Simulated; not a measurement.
A junction of ZnS and ZnSe (zinc blende or diamond type) with the (001) plane, the lattice of ZnSe, plain interfaces has a valence offset of +0.30 eV and a conduction offset of -0.23 eV (ZnSe less ZnS; cell of 6/6 layers).

Plane-wave PAW runs of the program at 420 eV without spin–orbit coupling: superlattices relaxed at PBE give the line-up of the potential, and HSE06 the edges of the strained bulks, on coarser meshes and at the points of PBE's edges. Conduction edges are the lowest valleys, and lattices are PBE's, which mostly lie over measured ones. Materials are held in the type named, stable or not, and perovskites are cubic and untilted by symmetry.

The pair is picked from cases where an offset moves by 0.05 eV or more; larger jumps than 0.2 eV per 1 % of strain, or 0.6 eV, are left out as doubtful line-ups.

**Question.** How do they change on going to the (110) plane (cell of 7/7 layers)?

**Answer.** The valence offset stays within 0.05 eV, at +0.35 eV, and the conduction offset moves by +0.31 eV to +0.08 eV; the alignment goes from straddling to staggered.
